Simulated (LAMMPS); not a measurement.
LAMMPS 22 Jul 2025, classical MD, Born-Mayer-Huggins in the Tosi-Fumi form: NaCl, 2744 atoms.

* **task**: MD, nve
* **potential**: Born-Mayer-Huggins in the Tosi-Fumi form
* **copies of the repeat unit**: 7×7×7
* **shape (slab and sphere leave vacuum in the box)**: bulk
* **steps**: 200
* **timestep**: 2 fs
* **neighbor skin**: 2 Å
* **neigh_modify**: every 1 delay 0 check yes
* **thermo**: 50
* **pair cutoff**: 9 Å
* **newton**: on (default)
* **atom_modify sort (bins of 2 Å where set)**: 1000 (default)
* **comm_style**: brick (default)
* **box**: 39.5 × 39.5 × 39.5 Å
* **start**: generated rock salt lattice, warmed in an untimed run

All runs start from one configuration, warmed at this fixed volume for 1000 steps under a thermostat at 300 K. The reference run has a mean temperature of 304 K and a mean pressure of 0.6 GPa.

Differences are taken against the run with kspace_style = pppm, kspace_accuracy = 1e-08, kspace_modify order 7; no run here is proven converged. One run each, on a shared machine, so no times are given.

Settings tried, all else as in the reference:
- kspace_style = wolf, kspace_modify not set, damping = 0.3
- kspace_style = wolf, kspace_modify not set, damping = 0.2
- kspace_style = dsf, kspace_modify not set, damping = 0.3
- kspace_style = ewald, kspace_accuracy = 0.0001, kspace_modify not set
- kspace_style = wolf, kspace_modify not set, damping = 0.1
- kspace_style = pppm/stagger, kspace_accuracy = 0.0001, kspace_modify order 5 diff ik (default)
- kspace_style = dsf, kspace_modify not set, damping = 0.2
- kspace_style = dsf, kspace_modify not set, damping = 0.1
- kspace_style = msm, kspace_accuracy = 0.0001, kspace_modify not set

### Question
Which settings reproduce the reference to 1.0 meV/atom in energy, 10 meV/Å in forces on 48 atoms (largest component)?

### Answer
Within it: kspace_style = msm, kspace_accuracy = 0.0001, kspace_modify not set; kspace_style = ewald, kspace_accuracy = 0.0001, kspace_modify not set; kspace_style = pppm/stagger, kspace_accuracy = 0.0001, kspace_modify order 5 diff ik (default). Outside: kspace_style = dsf, kspace_modify not set, damping = 0.2; kspace_style = wolf, kspace_modify not set, damping = 0.3; kspace_style = dsf, kspace_modify not set, damping = 0.3; kspace_style = wolf, kspace_modify not set, damping = 0.2; kspace_style = dsf, kspace_modify not set, damping = 0.1; kspace_style = wolf, kspace_modify not set, damping = 0.1.

| setting | k-space grid | energy against the reference | difference in forces on 48 atoms (largest component) |
|---|---|---|---|
| the reference | 90×90×90 | — | — |
| kspace_style = msm, kspace_accuracy = 0.0001, kspace_modify not set | 16×16×16 | −0.095 meV/atom | 0.25 meV/Å |
| kspace_style = ewald, kspace_accuracy = 0.0001, kspace_modify not set | — | +0.23 meV/atom | 2.1 meV/Å |
| kspace_style = pppm/stagger, kspace_accuracy = 0.0001, kspace_modify order 5 diff ik (default) | 20×20×20 | +0.38 meV/atom | 1.5 meV/Å |
| kspace_style = dsf, kspace_modify not set, damping = 0.2 | — | −12 meV/atom | 61 meV/Å |
| kspace_style = wolf, kspace_modify not set, damping = 0.3 | — | −2.0 meV/atom | 130 meV/Å |
| kspace_style = dsf, kspace_modify not set, damping = 0.3 | — | −2.8 meV/atom | 130 meV/Å |
| kspace_style = wolf, kspace_modify not set, damping = 0.2 | — | +18 meV/atom | 61 meV/Å |
| kspace_style = dsf, kspace_modify not set, damping = 0.1 | — | −61 meV/atom | 52 meV/Å |
| kspace_style = wolf, kspace_modify not set, damping = 0.1 | — | +160 meV/atom | 52 meV/Å |

Total energies are compared; such shifts often cancel in part in energy differences. MSM sets its own Coulomb cutoff to reach the accuracy. Energies and forces are those of the first step; by LAMMPS's own estimate the reference reaches a relative force accuracy of 1e-07. The tolerance is a choice made for this comparison.
